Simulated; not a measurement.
Unnamed-code run on MoTe2 (P1, 6 atoms in the cell): self-consistent single point.

Method of the run: PBEsol, PAW files made with PBE (plane waves; the unnamed code).

```yaml
crystal:
  lattice:
    - [1.76000, -3.04841, 0.00000]
    - [1.76000, 3.04841, 0.00000]
    - [0.00000, 0.00000, 13.96000]
  atoms:
    - { symbol: Te, position: [0.33972, 0.64366, 0.87762] }
    - { symbol: Te, position: [0.68308, 0.35618, 0.38375] }
    - { symbol: Te, position: [0.67248, 0.33391, 0.12378] }
    - { symbol: Te, position: [0.31317, 0.64053, 0.62159] }
    - { symbol: Mo, position: [0.32263, 0.64889, 0.24832] }
    - { symbol: Mo, position: [0.66891, 0.37685, 0.74493] }
```

Reference input (self-consistent single point, DFT, PBE, plane waves, PAW files): basis.ecutwfc = 420 eV; kpoints.mp_grid.grid = 5 5 1; hamiltonian.xc = pbe; hamiltonian.pseudopotentials = {kind: paw} (an earlier, softer set of the program's PAW files); scf.occupations.method = fermi_dirac; scf.occupations.width = 0.01 eV. This run's input differs from it in these lines:

Unnamed-code input:
```diff
@@ -18,3 +18,3 @@
 hamiltonian:
-  xc: pbe
+  xc: pbesol
   pseudopotentials: { paw: { folder: ./paw }, kind: paw }
```

Log, with long lists cut:

```
SCF iter   1: F=—  HF=-37404.153652 eV  |F-HF|=—  |Δ(HF+E_count)|=         —  Δρ=5.62e-2  dr2=6.75e0  ethr=3.10e-3  ⟨swp⟩=6.4  Hψ=2782  notcnv=0
all-band conjugate gradients solve this SCF's bands
preconditioner: auto → Resta (q_TF=auto, 2.515 Å⁻¹)
SCF iter   2: F=—  HF=-37402.948356 eV  |F-HF|=—  |Δ(HF+E_count)|=    1.21e0  Δρ=2.97e-2  dr2=1.78e0  ethr=3.10e-3  ⟨swp⟩=2.0  Hψ=1045  notcnv=0  defer=37
   [... lines left out ...]
SCF iter   6: F=—  HF=-37402.537674 eV  |F-HF|=—  |Δ(HF+E_count)|=   5.21e-5  Δρ=1.47e-4  dr2=6.40e-5  ethr=3.14e-7  ⟨swp⟩=2.0  Hψ=858  notcnv=0  defer=37
SCF iter   7: F=—  HF=-37402.537674 eV  |F-HF|=—  |Δ(HF+E_count)|=   4.17e-7  Δρ=2.50e-5  dr2=9.91e-7  ethr=6.96e-8  ⟨swp⟩=2.0  Hψ=876  notcnv=0  defer=37
SCF iter   8: F=—  HF=-37402.537674 eV  |F-HF|=—  |Δ(HF+E_count)|=   7.44e-7  Δρ=9.68e-6  dr2=2.08e-7  ethr=1.09e-10  ⟨swp⟩=13.4  Hψ=3964  notcnv=0
SCF iter   9: F=-37402.537675 eV  HF=-37402.537675 eV  |F-HF|=1.72e-9  |Δ(HF+E_count)|=   3.90e-8  Δρ=2.53e-6  dr2=1.06e-8  ethr=1.09e-10  ⟨swp⟩=4.0  Hψ=2282  notcnv=0
SCF 1 converged in 9 iterations: F = -37402.537675 eV  dr2 = 1.06e-8
Free energy (F): -37402.537675 eV
Internal energy: -37402.537675 eV  (E = F + TS)
E sigma→0 (E₀):  -37402.537675 eV
Fermi energy:    12.637460 eV
--- Forces (eV/Å), atoms counted from 1 ---
  atom   1  Te     0.58139038     1.38504289    -0.11023219
  atom   2  Te    -0.63130007    -0.18967178    -0.89014350
  atom   3  Te    -0.50630316    -0.05028770    -0.59132687
  atom   4  Te     1.12129498     1.10172748    -1.21676174
  atom   5  Mo     1.13340070     0.25450660     1.44792299
  atom   6  Mo    -1.69848317    -2.50131528     1.36053463
--- Stress (GPa, compression-positive) ---
       -1.848313      -1.805671      -1.140015
       -1.805671       1.111657       0.393131
       -1.140015       0.393131       1.927910
  P = ⅓ Tr σ = 0.3971 GPa (3.971 kbar)
  The stress holds the Pulay correction. Without it, at fixed plane waves, as pw.x and ABINIT print it: P = 0.3609 GPa
```

The run converged in 9 iterations. Against the reference run the pressure goes from 4.43 to 0.40 GPa, the largest force goes from 3.379 to 3.315 eV/Å and the gap on the mesh goes from 0.641 to 0.617 eV.

The starting cell has typed, rounded lattice constants, without a prior relaxation at this level. Its atoms were displaced at random from the sites of space group no. 194. Spin-orbit coupling is off. Forces in this geometry exceed 1 eV/Å. The unnamed code's pressure includes its estimate of the finite-basis (Pulay) stress.
